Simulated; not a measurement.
# Step by step: formation energy of the neutral V_S in SnS (Pnma)

We look at the formation energy of the neutral V_S in SnS (Pnma). Reaction: 16 SnS (Pnma) → cell A + S (Fddd).

A: a supercell of 32 sites of SnS (Pnma) with one empty S site amid 3 Sn; spin state with PBE: run without spin.

Method: PAW, neutral cells at 0 K with nuclei at rest, on structures from PBE+D3(BJ). The program runs with its PAW set soft_1. Other levels take these structures. The lattices are those relaxed with PBE+D3(BJ), so at other levels the solids can be strained, which adds to the spread. Larger cells are relaxed from a start prepared with the learned potential CHGNet, on a coarser mesh till forces fall under 0.03 eV/Å, which some starts already meet. Space groups of crystals are read within 0.01 Å. Spin-orbit coupling is left out. Mesh and cell size may move defect energies by 0.1 eV or more. The value holds for the reservoirs listed; other chemical potentials shift it. Cell A has symmetry Pm within 0.02 Å and got no random move, so less symmetric positions, which may lie lower, weren't tried.

Total energies of the cells in eV, at zero smearing width. They compare only within one column; the weights balance every element.

```csv
cell,atoms,weight,r2SCAN+D4,PBEsol
A: SnS:V_S,31,+1,-110223.34617,-108484.24425
S (Fddd),32,+1/32,-28989.13610,-28316.48474
SnS (Pnma),32,−1,-111131.58085,-109371.31521
```

r2SCAN+D4: (-110223.34617) + 1/32 × (-28989.13610) − (-111131.58085) = 2.324 eV.

PBEsol: (-108484.24425) + 1/32 × (-28316.48474) − (-109371.31521) = 2.181 eV.

What follows from the r2SCAN+D4 value: The value above is the S-rich limit, with S (Fddd) as reservoir. The host forms with -0.55 eV/atom at this level, so before it gives way to its other element Δμ(S) can go down to -0.55 × 2 = -1.10 eV (other compounds may narrow the range). The defect releases 1 S, so the S-poor limit is 2.32 + 1 × (-1.10) = 1.22 eV.

With the reservoirs of the reaction as written, and without entropy terms or charged states, the share of sites that hold the defect in equilibrium is exp(−2.32 eV/k_BT) = 2.0×10^-12 at 1000 K.
